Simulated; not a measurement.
MgTe in the zinc blende type, held in plane at the (001) lattices named and relaxed along the normal at PBE; compressive side. Left out are strains over 5 %, unequal in-plane strains and gaps under 0.1 eV.

All values below come from PBE (plane waves to 420 eV, PAW). Spin–orbit coupling is left out; with elements this heavy it can move edges by tenths of an eV.

```tsv
in-plane lattice of	in-plane strain (%)	PBE gap (eV)
CdSe	-4.810	2.31
GaSb	-4.420	2.32
MgTe -2 %	-2.000	2.34
CdTe -3 %	-1.390	2.34
MgTe -1 %	-1.000	2.34
```

Problem. Does y = a + b x describe these rows, with x the second column and y the third?

Solution. The values span 0.03 only, too little against rounding and scatter for a fit to tell much.
